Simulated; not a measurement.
Consider MgO in the rock salt structure (space group Fm-3m, No. 225; a = 4.254 Å). Axes: x, y, z lie along the cube axes.

Structures relaxed with PBE, scalar-relativistic without spin-orbit coupling, earlier PAW set.

Base:

Simulated powder pattern, Cu Kα1, λ = 1.54056 Å (kinematic, ideal powder, no thermal factors, no anomalous dispersion; the 8 strongest lines at most, above 2 %, up to 2θ = 90°):

```tsv
2θ (°)	I/Imax (%)	hkl
36.55	10	(111)
42.46	100	(200)
61.61	56	(220)
73.81	6.9	(311)
77.69	17	(222)
```

Now apply this change: tensile biaxial strain of 1.16 % in the plane normal to [110], as in epitaxy on a mismatched substrate; the out-of-plane cell vector and the atoms relax.

Q: Predict the new powder pattern.

A: 
Simulated powder pattern, Cu Kα1, λ = 1.54056 Å (kinematic, ideal powder, no thermal factors, no anomalous dispersion; the 8 strongest lines at most, above 2 %, up to 2θ = 90°):

| 2θ (°) | d (Å) | I/Imax (%) | hkl |
|---|---|---|---|
| 36.12 | 2.485 | 7.7 | (011) |
| 41.95 | 2.152 | 51 | (002) |
| 42.30 | 2.135 | 100 | (110) |
| 60.83 | 1.522 | 14 | (020) |
| 61.10 | 1.516 | 57 | (112) |
| 61.91 | 1.498 | 14 | (200) |
| 76.63 | 1.242 | 13 | (022) |
| 77.61 | 1.229 | 12 | (202) |

The indices refer to each structure's own conventional cell; one index is shown for lines that coincide. The space group is now Immm (No. 71).

A biaxial case was relaxed in a doubled cell and then solved in the primitive one. No phonon test of stability was made.
